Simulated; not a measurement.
## BaTiO3 under a change: biaxial strain +1.50 %, plane normal [111], relaxed out of plane

Start from BaTiO₃ in the cubic perovskite structure (space group Pm-3m, No. 221; a = 3.9346 Å). Axes: x, y, z lie along the cube axes.

One thing is altered: biaxial strain +1.50 %, plane normal [111], relaxed out of plane (Cartesian); in-plane vectors clamped, the third vector and the atoms free.

Method: LDA/PAW, scalar-relativistic without spin-orbit coupling. Settings: 8×8×8 k-points, 0.05 eV Fermi–Dirac smearing.

- Volume per atom: 12.45 Å³ (base 12.18 Å³)
- Space group: R-3m (No. 166) (base Pm-3m (No. 221))
- Energy relative to the base (free energy F): +7.0 meV/atom
- Pressure (mean of the normal stresses, compression positive): -3.96 GPa (base -0.01 GPa)
- Band gap: 1.69 eV (base 1.83 eV)
- Gap character: indirect, T → Γ
- Smallest direct gap: 1.70 eV (base 1.87 eV)
- Electron mass: 0.65 mₑ out of plane, 0.51 mₑ in plane (at Γ)
- Hole mass: 2.1 mₑ out of plane, 0.94 mₑ in plane (at T)
- Out-of-plane strain: -0.84 %
- Ratio −ε⊥/ε∥: 0.56
- Mean in-plane stress (compression positive): -5.9 GPa

Cost of the whole job for the changed cell (relaxation, final SCF and bands): about 30 core-seconds (a rough figure).

Masses are band curvatures over ±0.01 Å⁻¹ around the edge. No phonon test of stability was made. The final runs are not spin-polarised. Many cubic perovskites are stable only at high temperature; tilts and polar distortions were not tested. This is not the structure that BaTiO3 has at room temperature and ambient pressure. k-point labels follow each cell's own Brillouin zone.
